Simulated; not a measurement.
**Hypothetical rock salt BeS: pressure series**

The reference is BeS in the rock salt structure (space group Fm-3m, No. 225; a = 4.5900 Å; a hypothetical phase, not in the database extracts checked).

Cell and atoms are relaxed at each pressure.

Method: Kohn–Sham DFT with the PBEsol functional, run with PAW and 420 eV plane waves, without spin-orbit coupling.

Notes on the quantities. enthalpy: H = E + PV relative to the base's energy.

| variant | electron mass | band gap | enthalpy |
|---|---|---|---|
| base | 1.0 mₑ along k, 0.29 mₑ across (at X) | 0.95 eV | – |
| pressure −2 GPa | 0.98 mₑ along k, 0.29 mₑ across (at X) | 0.94 eV | -0.15 eV/atom |
| pressure −1 GPa | 1.00 mₑ along k, 0.29 mₑ across (at X) | 0.95 eV | -0.08 eV/atom |
| pressure 0.3 GPa | 1.0 mₑ along k, 0.29 mₑ across (at X) | 0.95 eV | +0.02 eV/atom |
| pressure 0.7 GPa | 1.0 mₑ along k, 0.29 mₑ across (at X) | 0.95 eV | +0.05 eV/atom |
| pressure 1.5 GPa | 1.0 mₑ along k, 0.29 mₑ across | 0.95 eV | +0.11 eV/atom |
| pressure 3 GPa | 1.1 mₑ along k, 0.29 mₑ across (at X) | 0.96 eV | +0.22 eV/atom |
| pressure 5 GPa | 1.1 mₑ along k, 0.30 mₑ across | 0.96 eV | +0.37 eV/atom |
| pressure 7.5 GPa | 1.1 mₑ along k, 0.30 mₑ across (at X) | 0.96 eV | +0.55 eV/atom |
| pressure 10 GPa | 1.2 mₑ along k, 0.30 mₑ across (at X) | 0.97 eV | +0.73 eV/atom |

Load acts through the strain it causes; cell and atoms are relaxed under it. Masses are band curvatures over ±0.01 Å⁻¹ around the edge. Along k means along the line from Γ to the band edge. No phonon test of stability was made. No other phases were tried under pressure.
